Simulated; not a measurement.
## Effect of uniaxial strain ε_zz = +3.87 % on NbN

Start from NbN in the rock salt structure (space group Fm-3m, No. 225; a = 4.411 Å). Axes: x, y, z lie along the cube axes.

Perturbation: uniaxial strain ε_zz = +3.87 %, all other strain components held at zero, atoms relaxed at fixed cell.

The values are results of r2SCAN (PAW; 500 eV plane waves; no spin-orbit coupling), not measurements. Γ-centred 18×18×18 mesh, Fermi–Dirac width 0.05 eV.

- Volume per atom = 11.15 Å³ (base 10.73 Å³)
- Space group = I4/mmm (No. 139) (base Fm-3m (No. 225))
- Shortest interatomic distance = 2.206 Å (base 2.206 Å)
- Energy relative to the base (free energy F) = +29 meV/atom
- Pressure (mean of the normal stresses, compression positive) = -10.3 GPa (base 0.0 GPa)
- Band gap = zero (base zero)
- Stress (xx, yy, zz, yz, xz, xy; compression positive) = (-5.2, -5.2, -20.6, 0.0, 0.0, 0.0) GPa (rough)

Final structure:

```
CELL_PARAMETERS angstrom
      0.00000     2.20563     2.29098
      2.20563     0.00000     2.29098
      2.20563     2.20563     0.00000
ATOMIC_POSITIONS crystal
  N  0.00000 0.00000 0.00000
  Nb 0.50000 0.50000 0.50000
```

Cost of the whole job for the changed cell (relaxation, final SCF and bands): around 90 core-seconds (rough).

Without a gap, meshes like the base's 18×18×18 leave anisotropic stresses uncertain by several tenths of a GPa, and small strain energies with them. Stability against distortions was not tested. The final runs are not spin-polarised.
